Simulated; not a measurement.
Slabs of growing thickness of the unreconstructed (0001) surface of hcp Ru, cut through 3 bonds a cell: one cell (area 6.414 Å²), one k-mesh (16x16x1), Fermi-Dirac smearing 0.1 eV, no spin, all atoms relaxed, both faces alike. ε = E − N × (-5878.54 eV), an offset taken to keep the numbers short.

The numbers are results of PBE (plane waves to 420 eV, PAW), not measurements.

| atoms N | ε (eV) | work function (eV) |
|---|---|---|
| 4 | 1.527 | 4.99 |
| 6 | 1.200 | 4.99 |
| 8 | 0.924 | 4.98 |
| 10 | 0.623 | 4.98 |
| 14 | ? | 4.98 |

**Question.** Fit ε = 2Aγ + N δ to the rows given, find the surface energy γ and predict ε for the thickest slab.

**Answer.** Least squares gives δ = -0.1494 eV an atom and an intercept of 2.114 eV, so γ = 2.114/(2 × 6.414) eV/Å² × 16.02 = 2.64 J/m². For N = 14: 2.114 + 14 × (-0.1494) = 0.022 eV; the run gave 0.023 eV, 0.001 eV from the prediction. Against a separate bulk run in a cell laid along the same planes the thickest slab gives γ = 2.64 J/m².

Left out: 2 runs of this family that did not converge or found no flat vacuum level.
